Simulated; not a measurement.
Start of a relaxation of rock salt SrTe, (001) cell, strained to BaS (held in plane at the lattice of BaS):

```
CELL_PARAMETERS angstrom
      4.54567     0.00000     0.00000
      0.00000     4.54567     0.00000
      0.00000     0.00000     6.88609
ATOMIC_POSITIONS crystal
  Sr 0.00000 0.00000 0.00000
  Te 0.50000 0.50000 0.00000
  Sr 0.50000 0.50000 0.50000
  Te 0.00000 0.00000 0.50000
```

Level of theory: PBE (plane waves to 420 eV, PAW). No spin–orbit coupling. Its k-point mesh 7×7×5, Fermi–Dirac width 0.01 eV.

Held fixed: cell quantities a, b, angles; free forces relaxed under 0.01 eV/Å.

Question: What does it relax into, and how much energy is released?

Answer: The energy falls by 0.004 eV, and the end has space group I4/mmm, which the start had and the run cannot lower.

```
CELL_PARAMETERS angstrom
      4.54567     0.00000     0.00000
      0.00000     4.54567     0.00000
      0.00000     0.00000     6.80479
ATOMIC_POSITIONS crystal
  Sr 0.00000 0.00000 0.00000
  Te 0.50000 0.50000 0.00000
  Sr 0.50000 0.50000 0.50000
  Te 0.00000 0.00000 0.50000
```
